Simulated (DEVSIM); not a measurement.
Structure: TaN/Ta2O5/p-Si capacitor, at 300 K.

Layer 1 from the left is Ta2O5, thickness (nm) 6.60. Layer 2 from the left is Si, thickness (nm) 3600, Na (cm⁻³) 2.5e16.

Metal gate on the left, work function 4.4 eV. Fixed charge at the semiconductor interface -2e11 cm⁻² (in units of +e); no interface traps.

This is a model device: material constants are rounded textbook-type values typed into the input, and sizes, dopings and lifetimes were drawn at random. Values at 300 K.

Ta2O5: gap (eV) 4.4, affinity (eV) 3.3, permittivity 24. Si: gap (eV) 1.124, affinity (eV) 4.05, permittivity 11.7, Nc (cm⁻³) 2.86e19, Nv (cm⁻³) 3.1e19.

Simulated with DEVSIM: 1D Poisson equation in equilibrium, Boltzmann statistics, complete ionisation; no quantum confinement or tunnelling. Metal contacts follow the ideal Schottky-Mott rule: no Fermi-level pinning, no interface dipoles.

What does the simulation give for the minimum of the low-frequency capacitance, the flat-band voltage, the threshold voltage (band bending 2φF)?

minimum of the low-frequency capacitance 0.0574 μF/cm²; flat-band voltage -0.58 V; threshold voltage (band bending 2φF) 0.20 V.
